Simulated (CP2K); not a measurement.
A self-consistent single point of Cd2SeS (P3m1, 4 atoms in the cell) with CP2K.

Method of the run: PBEsol, GPW, DZVP-MOLOPT-SR-GTH basis, GTH-PBE potentials (GTH_POTENTIALS) (CP2K).

```yaml
crystal:
  lattice:
    - [4.31054, 0.00000, 0.00000]
    - [-2.15527, 3.73304, 0.00000]
    - [0.00000, 0.00000, 7.02889]
  atoms:
    - { symbol: Cd, position: [0.00000, 0.00000, 0.49734] }
    - { symbol: Cd, position: [0.33333, 0.66667, 0.00964] }
    - { symbol: Se, position: [0.33333, 0.66667, 0.62575] }
    - { symbol: S, position: [0.00000, 0.00000, 0.12238] }
```

Reference input (self-consistent single point, DFT PBEsol, GPW, DZVP-MOLOPT-SR-GTH basis, GTH-PBE potentials (GTH_POTENTIALS)): CUTOFF = 500 Ry; REL_CUTOFF = 40 Ry; SMEAR/METHOD = FERMI_DIRAC; ELECTRONIC_TEMPERATURE = 580.23 K; KPOINTS/SCHEME = MONKHORST-PACK 3 3 2; GAMMA_CENTERED = T; XC_FUNCTIONAL = PBE:PBESOL; Cd/BASIS_SET = DZVP-MOLOPT-SR-GTH; Cd/POTENTIAL = GTH-PBE-q12; Se/BASIS_SET = DZVP-MOLOPT-SR-GTH; Se/POTENTIAL = GTH-PBE-q6; S/BASIS_SET = DZVP-MOLOPT-SR-GTH. This run's input differs from it in these lines:

```diff
@@ -36,3 +36,3 @@
         METHOD FERMI_DIRAC
-        ELECTRONIC_TEMPERATURE [K] 580.23
+        ELECTRONIC_TEMPERATURE [K] 11604.5
       &END SMEAR
```

Log, with long lists cut:

```
 SCF WAVEFUNCTION OPTIMIZATION

  Step     Update method      Time    Convergence         Total energy    Change
     1 NoMix/Diag. 0.30E+00      -     2.02113144      -111.7193907920 -1.12E+02
     2 Broy./Diag. 0.30E+00      -     0.03004136      -112.0709892822 -3.52E-01
     3 Broy./Diag. 0.30E+00      -     0.09471281      -111.8268573464  2.44E-01
     4 Broy./Diag. 0.30E+00      -     0.01177816      -111.7470331860  7.98E-02
     5 Broy./Diag. 0.30E+00      -     0.00989109      -111.7488001901 -1.77E-03
     6 Broy./Diag. 0.30E+00      -     0.00354501      -111.7245773245  2.42E-02
   [... 90 lines left out ...]
    97 Broy./Diag. 0.30E+00      -     0.00003908      -111.6883179818 -7.52E-10
    98 Broy./Diag. 0.30E+00      -     0.00095218      -111.6883179840 -2.21E-09
    99 Broy./Diag. 0.30E+00      -     0.00005543      -111.6883179847 -7.29E-10
   100 Broy./Diag. 0.30E+00      -     0.00100577      -111.6883179839  8.00E-10
  Leaving inner SCF loop after reaching   100 steps.

  Overlap energy of the core charge distribution:               0.00000000130894
  Self energy of the core charge distribution:               -191.80721808282851
  Core Hamiltonian energy:                                     57.89824301671704
  Hartree energy:                                              39.66097342432425
   [... lines left out ...]
  Fermi energy:                                                 0.13807887971457
  Total energy:                                              -111.68831798390806
   [... lines left out ...]
 *  /   \                                                                      *
 * [ABORT]                                                                     *
 *  \___/     SCF run NOT converged. To continue the calculation regardless,   *
 *    |             please set the keyword IGNORE_CONVERGENCE_FAILURE.         *
 *  O/|                                                                        *
 * /| |                                                                        *
 * / \                                                            qs_scf.F:702 *
 *******************************************************************************

 ===== Routine Calling Stack =====

            4 scf_env_do_scf
            3 qs_energies
            2 qs_forces
            1 CP2K
Abort(1) on node 0 (rank 0 in comm 0): application called MPI_Abort(MPI_COMM_WORLD, 1) - process 0
```

The run ended unconverged after 100 iterations. 

The starting cell comes from a database of computed structures (which also holds hypothetical and non-ambient phases and stackings), without a prior relaxation at this level. Its lattice was rescaled by up to half a per cent. One atom was moved a little off its site on purpose. Values carry the incompleteness of an atom-centred basis. The potentials were made for another functional than the one used.

Cost on one core of a shared machine: roughly 3 min.
